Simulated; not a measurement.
# SnTe, response to strain

The parent structure is SnTe in the rock salt structure (space group Fm-3m, No. 225; a = 6.4093 Å). Axes: x, y, z lie along the cube axes.

Strains are applied to the cell and any free atomic positions relax; under biaxial strain the out-of-plane vector relaxes too; under stress the whole cell relaxes.

Calculations: PBE, no spin-orbit coupling, earlier PAW set.

Notes on the quantities. energy relative to the base: free energy F.

| change | energy relative to the base | shortest interatomic distance | band gap | space group |
|---|---|---|---|---|
| base | 0 meV/atom | 3.205 Å | 0.05 eV | Fm-3m (No. 225) |
| biaxial strain −4.18 %, plane normal [001], relaxed out of plane | +50 meV/atom | 3.071 Å | zero | I4/mmm (No. 139) |
| biaxial strain −0.90 %, plane normal [001], relaxed out of plane | +2.1 meV/atom | [?] | zero | I4/mmm (No. 139) |
| isotropic strain +5.32 % | +89 meV/atom | 3.375 Å | 0.42 eV | Fm-3m (No. 225) |
| uniaxial strain ε_zz = +2.01 % | +4.4 meV/atom | 3.205 Å | 0.09 eV | I4/mmm (No. 139) |
| uniaxial strain ε_zz = +2.79 % | +8.1 meV/atom | 3.205 Å | 0.09 eV | I4/mmm (No. 139) |
| tensor shear ε_yz = +1.80 % | [?] | 3.205 Å | zero | Immm (No. 71) |
| uniaxial stress, 5 GPa tension along x | +41 meV/atom | 3.196 Å | zero | I4/mmm (No. 139) |
| uniaxial stress, 3 GPa tension along x | +11 meV/atom | 3.201 Å | 0.08 eV | I4/mmm (No. 139) |
| uniaxial stress, 3 GPa compression along z | +6.6 meV/atom | 3.132 Å | zero | I4/mmm (No. 139) |

Task: Some entries are withheld; estimate them.

Result: 
- biaxial strain −0.90 %, plane normal [001], relaxed out of plane, shortest interatomic distance: 3.176 Å
- tensor shear ε_yz = +1.80 %, energy relative to the base: +2.2 meV/atom

Spin-orbit coupling, missing from the scalar runs, can matter with Te. Beyond what the load breaks, stability against distortions was not tested. All final runs are without spin polarisation. Gaps under 0.05 eV, about the width of the smearing, are given as zero. The zero or small gap of SnTe can change with the level of theory.
